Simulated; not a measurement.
**PbSe: response to strain**

Consider PbSe in the rock salt structure (space group Fm-3m, No. 225; a = 6.2178 Å). Axes: x, y, z lie along the cube axes.

Strains are applied to the cell and any free atomic positions relax; under biaxial strain the out-of-plane vector relaxes too.

Method: PBE, no SOC.

Candidates:
(a) biaxial strain +4.78 %, plane normal [110], relaxed out of plane
(b) uniaxial strain ε_zz = +1.87 %
(c) uniaxial strain ε_yy = −4.33 %
(d) biaxial strain −2.44 %, plane normal [001], relaxed out of plane

Notes on the quantities. energy relative to the base: free energy F.

Order them by energy relative to the base, lowest first.

(b) uniaxial strain ε_zz = +1.87 % (+3.5 meV/atom), (d) biaxial strain −2.44 %, plane normal [001], relaxed out of plane (+15 meV/atom), (c) uniaxial strain ε_yy = −4.33 % (+25 meV/atom), (a) biaxial strain +4.78 %, plane normal [110], relaxed out of plane (+34 meV/atom)

A biaxial case was relaxed in a doubled cell and then solved in the primitive one. Stability against distortions was not tested.
